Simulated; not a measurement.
Base system: GaN in the zinc blende structure (space group F-43m, No. 216; a = 4.498 Å).

The other end (x = 1) is InN in the zinc blende structure (space group F-43m, No. 216): 15.62 Å³/atom, gap zero; this end may not be an ambient phase.

Level of theory: r2SCAN, no spin-orbit coupling.

Before the change:

| Property | Result |
|---|---|
| Gap character | direct at Γ |

Perturbation: a fraction x = 0.75 of the Ga sites is given to In, ordered in a cell of 8 atoms (starting symmetry Amm2) and fully relaxed.

Tabulated Pauling electronegativity and covalent radius: Ga 1.81, 1.22 Å; In 1.78, 1.42 Å.

Starting cell:

```
CELL_PARAMETERS angstrom
      0.00000    -2.44164    -2.44164
     -4.88327     2.44164    -2.44164
      4.88327     2.44164    -2.44164
ATOMIC_POSITIONS crystal
  N  0.50000 0.62500 0.37500
  N  0.00000 0.62500 0.87500
  N  0.00000 0.12500 0.37500
  N  0.50000 0.12500 0.87500
  In 0.00000 0.00000 0.00000
  Ga 0.50000 0.00000 0.50000
  In 0.50000 0.50000 0.00000
  In 0.00000 0.50000 0.50000
```

### Question
Predict the new deviation of the volume from the linear.

### Answer
The deviation of the volume from the linear (Vegard-type) interpolation comes out as -0.4 %.

### Question
What does the calculation give for the gap character after the change?

### Answer
The gap character (in this cell's own zone, which can be folded) remains direct at Γ.

### Question
Predict the new mixing energy.

### Answer
The mixing energy comes out as +0.05 eV/atom (to 0.01 eV only: unlike meshes or grids).

Each cell is one ordered arrangement of few atoms, which overstates ordering effects compared with a random alloy. Whether these cells are dynamically stable was not tested. All final runs are without spin polarisation. This is not the structure that GaN has at room temperature and ambient pressure. This is not the structure that InN has at room temperature and ambient pressure. The zero or small gap of In3GaN4 and InN can change with the level of theory. k-point labels follow each cell's own Brillouin zone.
